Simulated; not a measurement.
A structure of Au-slab on MoS2 (a run towards one local minimum of the spacing) (MoS2 trigonal-prismatic (1H); with S of the lower layer towards Au of the upper; layers strained to one cell) off equilibrium:

```yaml
crystal:
  lattice:
    - [8.34465, 0.00000, 0.00000]
    - [-4.17233, 7.22668, 0.00000]
    - [0.00000, 0.00000, 31.12100]
  atoms:
    - { symbol: S, position: [0.33333, 0.66667, 0.28919] }
    - { symbol: S, position: [0.19048, 0.95238, 0.28919] }
    - { symbol: S, position: [0.47619, 0.38095, 0.28919] }
    - { symbol: S, position: [0.76190, 0.80952, 0.28919] }
    - { symbol: S, position: [0.61905, 0.09524, 0.28919] }
    - { symbol: S, position: [0.90476, 0.52381, 0.28919] }
    - { symbol: S, position: [0.04762, 0.23810, 0.28919] }
    - { symbol: Mo, position: [0.38095, 0.90476, 0.33932] }
    - { symbol: Mo, position: [0.23809, 0.19048, 0.33932] }
    - { symbol: Mo, position: [0.52381, 0.61905, 0.33932] }
    - { symbol: Mo, position: [0.80952, 0.04762, 0.33932] }
    - { symbol: Mo, position: [0.66667, 0.33333, 0.33932] }
    - { symbol: Mo, position: [0.95238, 0.76190, 0.33932] }
    - { symbol: Mo, position: [0.09524, 0.47619, 0.33932] }
    - { symbol: S, position: [0.33333, 0.66667, 0.38945] }
    - { symbol: S, position: [0.19048, 0.95238, 0.38945] }
    - { symbol: S, position: [0.47619, 0.38095, 0.38945] }
    - { symbol: S, position: [0.76190, 0.80952, 0.38945] }
    - { symbol: S, position: [0.61905, 0.09524, 0.38945] }
    - { symbol: S, position: [0.90476, 0.52381, 0.38945] }
    - { symbol: S, position: [0.04762, 0.23810, 0.38945] }
    - { symbol: Au, position: [0.22222, 0.11111, 0.48263] }
    - { symbol: Au, position: [0.22222, 0.44444, 0.48263] }
    - { symbol: Au, position: [0.22222, 0.77778, 0.48263] }
    - { symbol: Au, position: [0.55556, 0.11111, 0.48263] }
    - { symbol: Au, position: [0.55556, 0.44444, 0.48263] }
    - { symbol: Au, position: [0.55556, 0.77778, 0.48263] }
    - { symbol: Au, position: [0.88889, 0.11111, 0.48263] }
    - { symbol: Au, position: [0.88889, 0.44444, 0.48263] }
    - { symbol: Au, position: [0.88889, 0.77778, 0.48263] }
    - { symbol: Au, position: [0.11111, 0.88889, 0.55869] }
    - { symbol: Au, position: [0.11111, 0.22222, 0.55869] }
    - { symbol: Au, position: [0.11111, 0.55556, 0.55869] }
    - { symbol: Au, position: [0.44444, 0.88889, 0.55869] }
    - { symbol: Au, position: [0.44444, 0.22222, 0.55869] }
    - { symbol: Au, position: [0.44444, 0.55556, 0.55869] }
    - { symbol: Au, position: [0.77778, 0.88889, 0.55869] }
    - { symbol: Au, position: [0.77778, 0.22222, 0.55869] }
    - { symbol: Au, position: [0.77778, 0.55556, 0.55869] }
    - { symbol: Au, position: [0.00000, 0.00000, 0.63476] }
    - { symbol: Au, position: [0.00000, 0.33333, 0.63476] }
    - { symbol: Au, position: [0.00000, 0.66667, 0.63476] }
    - { symbol: Au, position: [0.33333, 0.00000, 0.63476] }
    - { symbol: Au, position: [0.33333, 0.33333, 0.63476] }
    - { symbol: Au, position: [0.33333, 0.66667, 0.63476] }
    - { symbol: Au, position: [0.66667, 0.00000, 0.63476] }
    - { symbol: Au, position: [0.66667, 0.33333, 0.63476] }
    - { symbol: Au, position: [0.66667, 0.66667, 0.63476] }
    - { symbol: Au, position: [0.22222, 0.11111, 0.71082] }
    - { symbol: Au, position: [0.22222, 0.44444, 0.71082] }
    - { symbol: Au, position: [0.22222, 0.77778, 0.71082] }
    - { symbol: Au, position: [0.55556, 0.11111, 0.71082] }
    - { symbol: Au, position: [0.55556, 0.44444, 0.71082] }
    - { symbol: Au, position: [0.55556, 0.77778, 0.71082] }
    - { symbol: Au, position: [0.88889, 0.11111, 0.71082] }
    - { symbol: Au, position: [0.88889, 0.44444, 0.71082] }
    - { symbol: Au, position: [0.88889, 0.77778, 0.71082] }
```

These are PBE+D3(BJ) (plane waves to 420 eV, PAW) values and carry that method's errors. Scalar-relativistic, without spin–orbit coupling; the runs are not spin-polarised. Its k-point mesh 5×5×1, Fermi–Dirac width 0.05 eV. A dipole correction is on.

Q: What forces act on the atoms (eV/Å, in the order given)?

A: 
| atom | Fx | Fy | Fz |
|---|---|---|---|
| S1 | 0.000 | 0.000 | -0.149 |
| S2 | -0.004 | 0.003 | -0.146 |
| S3 | 0.000 | -0.004 | -0.144 |
| S4 | 0.005 | 0.001 | -0.146 |
| S5 | 0.003 | 0.002 | -0.144 |
| S6 | -0.003 | 0.002 | -0.144 |
| S7 | -0.001 | -0.005 | -0.146 |
| Mo8 | 0.006 | 0.010 | 0.056 |
| Mo9 | -0.015 | 0.005 | 0.041 |
| Mo10 | 0.006 | -0.010 | 0.056 |
| Mo11 | 0.003 | -0.016 | 0.041 |
| Mo12 | 0.000 | 0.000 | 0.087 |
| Mo13 | 0.012 | 0.010 | 0.041 |
| Mo14 | -0.012 | 0.000 | 0.056 |
| S15 | 0.000 | 0.000 | 0.177 |
| S16 | 0.019 | 0.011 | 0.166 |
| S17 | 0.055 | 0.082 | 0.200 |
| S18 | 0.000 | -0.022 | 0.166 |
| S19 | -0.099 | 0.007 | 0.200 |
| S20 | 0.043 | -0.089 | 0.200 |
| S21 | -0.019 | 0.011 | 0.166 |
| Au22 | 0.007 | -0.059 | -0.735 |
| Au23 | 0.019 | 0.011 | -0.737 |
| Au24 | 0.000 | -0.021 | -0.737 |
| Au25 | 0.035 | -0.035 | -0.878 |
| Au26 | -0.047 | -0.013 | -0.878 |
| Au27 | -0.019 | 0.011 | -0.737 |
| Au28 | 0.047 | 0.035 | -0.735 |
| Au29 | 0.013 | 0.047 | -0.878 |
| Au30 | -0.054 | 0.023 | -0.735 |
| Au31 | -0.011 | -0.007 | 0.245 |
| Au32 | 0.011 | -0.006 | 0.245 |
| Au33 | -0.006 | -0.005 | 0.223 |
| Au34 | -0.001 | 0.008 | 0.223 |
| Au35 | 0.010 | -0.009 | 0.208 |
| Au36 | 0.007 | -0.003 | 0.223 |
| Au37 | 0.000 | 0.013 | 0.245 |
| Au38 | 0.003 | 0.014 | 0.208 |
| Au39 | -0.013 | -0.004 | 0.208 |
| Au40 | 0.000 | 0.000 | -0.286 |
| Au41 | -0.005 | -0.003 | -0.289 |
| Au42 | -0.005 | -0.003 | -0.290 |
| Au43 | 0.000 | 0.006 | -0.289 |
| Au44 | 0.005 | -0.003 | -0.290 |
| Au45 | 0.000 | 0.000 | -0.298 |
| Au46 | 0.000 | 0.006 | -0.290 |
| Au47 | 0.000 | 0.000 | -0.283 |
| Au48 | 0.005 | -0.003 | -0.289 |
| Au49 | 0.000 | 0.000 | 0.777 |
| Au50 | 0.000 | -0.001 | 0.767 |
| Au51 | 0.000 | 0.001 | 0.767 |
| Au52 | 0.000 | 0.000 | 0.785 |
| Au53 | 0.000 | 0.000 | 0.785 |
| Au54 | 0.001 | 0.000 | 0.767 |
| Au55 | 0.000 | 0.000 | 0.777 |
| Au56 | 0.000 | 0.000 | 0.785 |
| Au57 | 0.000 | 0.000 | 0.777 |
